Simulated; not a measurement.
```
CELL_PARAMETERS angstrom
      0.00000    -3.03057     0.00000
     11.93483     0.00000    -2.91192
      0.00515     0.00000     5.79647
ATOMIC_POSITIONS crystal
  Ga 0.00000 0.09381 0.79922
  Al 0.50000 0.58801 0.79225
  Ga 0.00000 0.91495 0.21019
  Al 0.50000 0.40828 0.20347
  Ga 0.00000 0.65313 0.31054
  Al 0.50000 0.16243 0.31791
  Ga 0.00000 0.34426 0.68458
  Ga 0.50000 0.84015 0.68565
  O  0.00000 0.16537 0.11879
  O  0.50000 0.65529 0.09922
  O  0.00000 0.83489 0.89600
  O  0.50000 0.34028 0.89613
  O  0.00000 0.17508 0.55870
  O  0.50000 0.66868 0.56742
  O  0.00000 0.82479 0.43363
  O  0.50000 0.32560 0.42508
  O  0.00000 0.48663 0.25219
  O  0.50000 0.00448 0.26147
  O  0.00000 0.50936 0.74304
  O  0.50000 0.00455 0.74452
```

The mixing enthalpy is taken against the end members in the beta-gallia type (which need not be the stable form of Al2O3), relaxed in the same cell and mesh.

Levels used, each named beside its values: PBE (plane waves to 420 eV, PAW); HSE06 (plane waves to 420 eV, PAW). Geometries and values that name no level are of the first. Scalar-relativistic, without spin–orbit coupling; PBE gaps are too small against experiment. Its k-point mesh 7×2×4, Fermi–Dirac width 0.01 eV. HSE06 ran on meshes of its own (5×2×3); its edges and gaps are taken over the mesh and over extra points off it, mostly where PBE has its edges.

Give the composition and order of this alloy cell, and its volume, bond lengths, mixing enthalpy and gap.

A 20-atom cell of (Ga,Al)2O3 started in the beta-gallia structure, site fractions Ga 0.625, Al 0.375, short-range order 0.00 in the first shell of the mixed sites (0 is random, a negative value favours unlike neighbours), space group Pm at the end.
```
Quantity                                                                                                Value
----------------------------------------------------------  -------------------------------------------------
volume per atom                                                                                      10.48 Å³
Ga–O bonds                                                       1.974 Å on average, from 1.853 to 2.109 (26)
Al–O bonds                                                       1.862 Å on average, from 1.776 to 2.041 (14)
mixing enthalpy per site of the mixed sublattice                                                       24 meV
departure of the mean lattice parameter from Vegard's line  under 0.15 %, inside the noise of the relaxations
PBE gap over the mesh and listed points off it                                                        2.75 eV
HSE06 gap (5×2×3 mesh)                                                                                4.54 eV
```
